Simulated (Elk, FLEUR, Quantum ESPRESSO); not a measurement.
**Code comparison for NdB6 (Pm-3m, 7 atoms in the cell)**

Self-consistent single point.

```xyz
7
Lattice="4.2002 0.0000 0.0000 0.0000 4.2002 0.0000 0.0000 0.0000 4.2002" Properties=species:S:1:pos:R:3 pbc="T T T"
Nd     0.0000     0.0000     0.0000
B      3.3607     2.1001     2.1001
B      0.8395     2.1001     2.1001
B      2.1001     3.3607     2.1001
B      2.1001     0.8395     2.1001
B      2.1001     2.1001     3.3607
B      2.1001     2.1001     0.8395
```
Moments meant for the start (each program seeds them in its own way; μB, in the order of the atoms Nd B B B B B B): 3.0 0.0 0.0 0.0 0.0 0.0 0.0.

All programs got the same cell, k-point mesh and kind of occupations, and the same starting moments (in Quantum ESPRESSO's words: occupations = smearing; smearing = gaussian; degauss = 0.019992 Ry; nspin = 2; K_POINTS = automatic 6 6 6 0 0 0); potentials, basis and cutoffs are each program's usual ones.

```csv
code,model,largest force (eV/Å),size of the net moment (μB/atom),cutoff
Quantum ESPRESSO,"PBEsol, SSSP 1.1.2 efficiency (PBE) pseudopotentials",0.192,0.50,50 Ry
FLEUR,"PBEsol, all-electron FLAPW (FLEUR), scalar-relativistic valence",0.208,0.50,Kmax 4.1 1/bohr
Elk,"PBEsol, all-electron FP-LAPW, Elk's shipped species files, default APW+lo basis",–,0.50,rgkmax 7
```

A dash marks a value that a program does not give, or that is left out as unsure.

The spread over the programs that give each value: largest force within 0.016 eV/Å; size of the net moment equal to the two decimals shown.

The starting cell comes from a database of computed structures (which also holds hypothetical and non-ambient phases and stackings), without a prior relaxation at this level. Its lattice was rescaled by a random factor within 2.5 % of one. On Quantum ESPRESSO's run: Spin-orbit coupling is off. With one magnetic atom in the cell only a parallel order is possible. With U or open f shells several self-consistent states can exist. The f electrons are in the valence without U or exact exchange, which can misplace them near the Fermi level. Spin-orbit terms, which matter for f shells, are left out. In the base run, with a pressure of about -10 GPa the cell is away from its equilibrium volume at this level.

**Question.** Why do the programs differ, and what cannot be compared?

**Answer.** Differences of this kind can come from the potentials, where these differ, and from what each basis and cutoff leave unconverged. The zero of total energies and Fermi levels follows the potentials and each program's conventions, so they are not compared here. FLEUR and Elk treat all electrons, but the usual bases taken here (sphere radii, linearisation, local orbitals, empty states) were not tested for convergence, so the values are no reference for the others. Site moments depend on each program's spheres or projections; the total moment of the cell does not.

Left out of this page: unnamed code (with a known weakness of the program).
